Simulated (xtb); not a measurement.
xtb 6.7.1, GFN2-xTB: W(NtBu)2(SH)2 (CC(C)(C)[N]=[W]([SH])([SH])=[N]C(C)(C)C), 33 atoms. The geometry is a generated start, not checked to be a minimum at this level.

| Property | Value |
|---|---|
| method | GFN2-xTB |
| --acc | 1 (default) |
| --etemp (K) | 300 (default) |
| detailed input (--input) | none: ANC optimiser, Lindh (1995) Hessian, microcycle=20, maxdispl=1.0, hlow=0.01 (default) |
| basis functions | 90 |
| valence electrons | 80 |

Charge 0 and multiplicity 1 are set for this test and not shown to be the ground state.

The structure is relaxed from this start with --opt LEVEL for the levels crude, sloppy, loose, lax, normal, tight, vtight, extreme, once each. Up to the end of the extreme run atoms move by at most 0.93 Å along an axis.

Q: Which level is enough to come within 20 meV of the tightest end point?

A: normal: 43 cycles against 221, ending 4.6 meV above.

| level | cycles | energy above the extreme run (meV) | gradient norm (eV/Å) |
|---|---|---|---|
| crude | 1 | 43 | 0.12 |
| sloppy | 1 | 43 | 0.12 |
| loose | 1 | 43 | 0.12 |
| lax | 1 | 43 | 0.12 |
| normal | 43 | 4.6 | 0.024 |
| tight | 94 | 0.95 | 0.0040 |
| vtight | 94 | 0.95 | 0.0040 |
| extreme | 221 | — | 0.0025 |
